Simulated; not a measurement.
CaSe: band gap against strain

CaSe (rock salt, Fm-3m, 26.436 Å³/atom at rest) under an equal strain ε in the (001) plane with the normal axis free, as in a coherent film. PBE in a plane-wave DFT program (PAW, default set), 420 eV, 10×10×10 Γ-centred mesh, Fermi-Dirac smearing 0.05 eV; ions are relaxed within the symmetry of each cell. Gaps are the smallest over the k-mesh and a band path, without spin-orbit coupling; in all rows the valence edge lies at Γ and the conduction edge at about 1.1 Å⁻¹ from Γ.

Here s stands for strain and Eg for gap.

```
strain (%)  gap (eV)
----------  --------
-3.00              ?
-1.50           2.02
-1.00           2.04
-0.50           2.06
0.00            2.08
```

Fit Eg of the 4 rows that show it with a straight line. Means: s -0.75000, Eg 2.050. About the means, the sum of products is 0.050000 and the sum of squares of s is 1.2500; the slope is their ratio. Least squares gives Eg = 2.080 + 0.0400·s. Residuals (row less fit): 0.000, 0.000, 0.000, 0.000; standard error 0.000 (degrees of freedom: 2). Over these rows the gap moves by 4.0 ± 0.3 eV per unit strain.

**Question.** Predict the withheld Eg at s = -3.00 from the fit, and compare with the calculation.

**Answer.** Eg = 2.080 + 0.0400 × (-3.0) = 1.960 eV. The calculation gives 1.95 eV, 0.010 eV below the prediction (7.7 % of the range of Eg in the table). The row lies outside the fitted rows, so this is an extrapolation. The fitted rows scatter only by rounding.

Spin-orbit coupling is left out, which can shift this property for CaSe. Rows are the converged runs of the series near zero and its far end; series whose fitted rows scatter by over a few per cent of the range, as at a crossing or softening among them, aren't shown in this form. Most that stay on the fit to the last digits aren't either.
